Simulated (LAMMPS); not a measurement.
Molecular dynamics of Mo (bcc), 250 atoms, at 1740 K and 5 GPa, heated as the crystal.

Level of theory: MD with a machine-learned potential, pair style snap, file Mo_Zuo_JPCA2020.snap; code LAMMPS.

Angles are taken at each atom between neighbours within 3.82 Å, which takes in the first two shells of bcc (14 neighbours).

| angle (°) | probability per degree, Mo-Mo-Mo |
|---|---|
| 40.50 | 0.0000 |
| 43.50 | 0.0002 |
| 46.50 | 0.0026 |
| 49.50 | 0.0114 |
| 52.50 | 0.0242 |
| 55.50 | 0.0260 |
| 58.50 | 0.0161 |
| 61.50 | 0.0077 |
| 64.50 | 0.0066 |
| 67.50 | 0.0098 |
| 70.50 | 0.0115 |
| 73.50 | 0.0090 |
| 76.50 | 0.0047 |
| 79.50 | 0.0024 |
| 82.50 | 0.0034 |
| 85.50 | 0.0075 |
| 88.50 | 0.0115 |
| 91.50 | 0.0109 |
| 94.50 | 0.0070 |
| 97.50 | 0.0037 |
| 100.5 | 0.0034 |
| 103.5 | 0.0058 |
| 106.5 | 0.0086 |
| 109.5 | 0.0100 |
| 112.5 | 0.0091 |
| 115.5 | 0.0089 |
| 118.5 | 0.0118 |
| 121.5 | 0.0169 |
| 124.5 | 0.0198 |
| 127.5 | 0.0174 |
| 130.5 | 0.0115 |
| 133.5 | 0.0056 |
| 136.5 | 0.0021 |
| 139.5 | 0.0006 |
| 142.5 | 0.0001 |
| 145.5 | 0.0000 |
| 148.5 | 0.0000 |
| 151.5 | 0.0000 |
| 154.5 | 0.0000 |
| 157.5 | 0.0000 |
| 160.5 | 0.0002 |
| 163.5 | 0.0007 |
| 166.5 | 0.0021 |
| 169.5 | 0.0045 |
| 172.5 | 0.0073 |
| 175.5 | 0.0075 |
| 178.5 | 0.0034 |

The data show:
- state found: crystal; no diffusion seen in 9.0 ps
- most common Mo-Mo-Mo angle: at the 3° bin centred on 55.5°, after smoothing over three bins (mean of all 96°)

Caution: a run this short can hold a crystal over, or a liquid under, the potential's own melting point, which these runs don't give.
